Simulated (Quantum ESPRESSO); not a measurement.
## σxx against uniaxial strain in rock-salt TiC (space group 225): C11 (Quantum ESPRESSO, PBE)

```
CELL_PARAMETERS angstrom
      0.00000     2.16978     2.16978
      2.13723     0.00000     2.16978
      2.13723     2.16978     0.00000
ATOMIC_POSITIONS crystal
  Ti 0.00000 0.00000 0.00000
  C  0.50000 0.50000 0.50000
```

Method: PBE, PSlibrary PAW (PBE) pseudopotentials (plane waves; Quantum ESPRESSO). Settings: ecutwfc = 78 Ry; ecutrho = 858 Ry; occupations = smearing; smearing = fermi-dirac; degauss = 0.0036749 Ry; potentials = {Ti: Ti.pbe-spn-kjpaw_psl.1.0.0.UPF, C: C.pbe-n-kjpaw_psl.1.0.0.UPF}; K_POINTS = automatic 26 26 26 0 0 0; conv_thr = 1e-10 Ry; mixing_beta = 0.5. The cell above is the first row's. The rows stretch one cube axis (x) by the strain ε and hold the other two. Stress is positive in tension. In all rows fractional positions and the k mesh are held.

| ε (%) | σxx (GPa) |
|---|---|
| -1.5 | -8.10 |
| -1.0 | -5.18 |
| -0.5 | -2.42 |
| 0.0 | 0.19 |
| 0.5 | 2.67 |
| 1.0 | 4.99 |
| 1.5 | 7.20 |
| 2.0 | ? |

Task: Fit σxx against ε with a parabola, and predict the withheld value at ε = 2.0.

Result: Least squares gives σxx = 0.193 + 5.0950·ε - 0.2862·ε². Residuals (row less fit): -0.007, 0.008, 0.006, -0.003, 0.001, -0.012, 0.008; standard error 0.010 (degrees of freedom: 4). The slope at ε = 0, 5.0950 GPa per cent, gives C11 ≈ 100 × 5.0950 = 510 GPa, for the static lattice. At the withheld row, σxx = 0.193 + 5.0950 × 2.0 - 0.2862 × 2.0² = 9.238 GPa. The calculation gives 9.27 GPa, 0.032 GPa above the prediction (0.2 % of the range of σxx in the table). The row lies outside the fitted rows, so this is an extrapolation. From the scatter of the fitted rows alone, a prediction at this place has a standard error of 0.018 GPa, so the miss is 1.8 times that.

Carrying the step between the two nearest rows on in a straight line would have given 9.41, off by 0.14; series whose last step already gives the withheld value aren't shown. The reference cell has the volume at which an earlier scan in this program and functional put its minimum by a fit. The runs keep the symmetry of the cell, so they don't test it for distortions. The unstrained cell stands at a pressure of -0.19 GPa, and the constants belong to that pressure. By symmetry this strain leaves no force on the atoms; the largest in the rows is 0.000 eV/Å. Spin polarisation is off. Without a gap such slopes are sensitive to mesh and smearing. Cutoffs and mesh are single choices, not tested for convergence of this quantity. Series with a scatter that would blur these digits, or in which a gap closes, are not shown. Strain series were run only where this level's volume lies within 10 % of a first guess from the measured size.
